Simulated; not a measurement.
BeS under load (space group Imm2), PBEsol with spin-orbit coupling, rigid bands. Condition of this run: uniaxial stress along [110] of 2 GPa (compression positive) (the target of the relaxation). Band gap 2.78 eV, N_c = 1.32e19 cm⁻³ and N_v = 2.02e19 cm⁻³ at 300 K, conductivity masses along y (a = (-0.01, 2.41, 2.43) Å; b = (2.41, -0.01, 2.43) Å; c = (2.39, 2.39, 0.00) Å) of 0.419 mₑ (electrons) and 0.578 mₑ (holes). Take k_BT = 0.02585 eV.

Problem. Find the intrinsic carrier density and the intrinsic Fermi level.

Solution. n_i = √(N_c N_v) exp(−E_g/2k_BT) = 1.63e19 × exp(−53.77) = 7.3e-5 cm⁻³. The level lies (k_BT/2) ln(N_v/N_c) = 5 meV from mid-gap (positive towards the conduction band). Each 0.1 eV added to the gap lowers n_i by a factor of 6.9.

Problem. A film of it is 2 nm thick, with its normal along y. Estimate the confinement energies in an infinite well.

Solution. ħ²π²/(2m t²) = 0.376 eV·nm²/(m/mₑ × t²) gives 224 meV for electrons and 163 meV for holes, so the gap would widen to about 3.17 eV. Finite barriers and nonparabolic bands lower this, and with several valleys or bands the heaviest mass along the normal sets the lowest level, not this average.

Problem. What thermal injection velocity √(2k_BT/πm) limits a ballistic channel along y?

Solution. 8.31e6 cm/s for electrons and 7.08e6 cm/s for holes, a ratio of √(m_h/m_e) = 1.17, for dilute carriers.

Rigid bands with the computed gap, which PBEsol makes too small, so the true intrinsic density is far lower; masses take one relaxation time for all states.
